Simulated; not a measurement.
Worked example: self-consistent single point of the (001) slab of ZrS2 (cut from a parent of space group no. 164; 6 atoms in the cell) in the unnamed code.

Level of theory: PBE (plane waves, PAW; the unnamed code).

```
CELL_PARAMETERS angstrom
      3.67098     0.00000     0.00000
     -1.83549     3.17916     0.00000
      0.00000     0.00000    22.75608
ATOMIC_POSITIONS crystal
  Zr 0.00000 0.00000 0.37174
  S  0.33333 0.66667 0.43587
  S  0.66667 0.33333 0.30761
  Zr 0.00000 0.00000 0.62826
  S  0.33333 0.66667 0.69239
  S  0.66667 0.33333 0.56413
```

Reference input (self-consistent single point, DFT, PBE, plane waves, default PAW files): basis.ecutwfc = 420 eV; kpoints.mp_grid.grid = 7 7 1; hamiltonian.xc = pbe; hamiltonian.pseudopotentials = {kind: paw} (the program's default PAW files); scf.occupations.method = fermi_dirac; scf.occupations.width = 0.02 eV. This run's input differs from it in these lines:

Unnamed-code input:
```diff
@@ -13,3 +13,3 @@
 basis:
-  ecutwfc: 420.0
+  ecutwfc: 295.0
 kpoints:
```

The program printed (abridged):

```
SCF iter   1: F=—  HF=-11985.135301 eV  |F-HF|=—  |Δ(HF+E_count)|=         —  Δρ=1.52e-3  dr2=2.49e-2  ethr=1.77e-3  ⟨swp⟩=6.5  Hψ=1104  notcnv=0
all-band conjugate gradients solve this SCF's bands
preconditioner: auto → Resta (q_TF=auto, 2.051 Å⁻¹)
SCF iter   2: F=—  HF=-11985.135902 eV  |F-HF|=—  |Δ(HF+E_count)|=   6.02e-4  Δρ=8.87e-4  dr2=3.55e-3  ethr=5.18e-5  ⟨swp⟩=2.1  Hψ=430  notcnv=0  defer=15
   [... lines left out ...]
SCF iter   5: F=—  HF=-11985.137118 eV  |F-HF|=—  |Δ(HF+E_count)|=   5.13e-4  Δρ=3.11e-5  dr2=1.01e-5  ethr=1.43e-7  ⟨swp⟩=2.2  Hψ=339  notcnv=0  defer=15
SCF iter   6: F=—  HF=-11985.137114 eV  |F-HF|=—  |Δ(HF+E_count)|=   3.87e-6  Δρ=1.22e-5  dr2=7.69e-7  ethr=2.10e-8  ⟨swp⟩=2.1  Hψ=342  notcnv=0  defer=15
SCF iter   7: F=—  HF=-11985.137114 eV  |F-HF|=—  |Δ(HF+E_count)|=   1.26e-7  Δρ=8.56e-6  dr2=5.47e-7  ethr=2.08e-10  ⟨swp⟩=10.5  Hψ=1155  notcnv=0
SCF iter   8: F=-11985.137114 eV  HF=-11985.137114 eV  |F-HF|=5.49e-9  |Δ(HF+E_count)|=   1.01e-7  Δρ=1.66e-6  dr2=8.04e-9  ethr=2.08e-10  ⟨swp⟩=3.0  Hψ=885  notcnv=0
SCF 1 converged in 8 iterations: F = -11985.137114 eV  dr2 = 8.04e-9
Free energy (F): -11985.137114 eV
Internal energy: -11985.137114 eV  (E = F + TS)
E sigma→0 (E₀):  -11985.137114 eV
Fermi energy:    0.988520 eV
--- Forces (eV/Å), atoms counted from 1 ---
  atom   1  Zr    -0.00000000    -0.00000000    -0.04505081
  atom   2  S      0.00000000    -0.00000000    -0.13605339
  atom   3  S     -0.00000000     0.00000000     0.03266286
  atom   4  Zr     0.00000000     0.00000000     0.04505081
  atom   5  S     -0.00000000    -0.00000000    -0.03266286
  atom   6  S     -0.00000000     0.00000000     0.13605339
--- Stress (GPa, compression-positive) ---
        0.301300       0.000000       0.000000
        0.000000       0.301300       0.000000
        0.000000       0.000000       0.226666
  P = ⅓ Tr σ = 0.2764 GPa (2.764 kbar)
  The stress holds the Pulay correction. Without it, at fixed plane waves, as pw.x and ABINIT print it: P = -0.2697 GPa
```

The run converged in 8 iterations. Against the reference run the free energy goes up by 18.8 meV/atom, the largest force goes from 0.154 to 0.136 eV/Å and the gap on the mesh moves little (1.111 to 1.108 eV).

The starting cell has typed, rounded lattice constants, without a prior relaxation at this level. The slab is cut from that crystal, and its faces are unrelaxed. Its lattice was rescaled by up to half a per cent. Spin polarisation is off, though cut faces can carry moments; a gap of a slab can lie between surface states. The cutoff lies below the one recommended for these files.
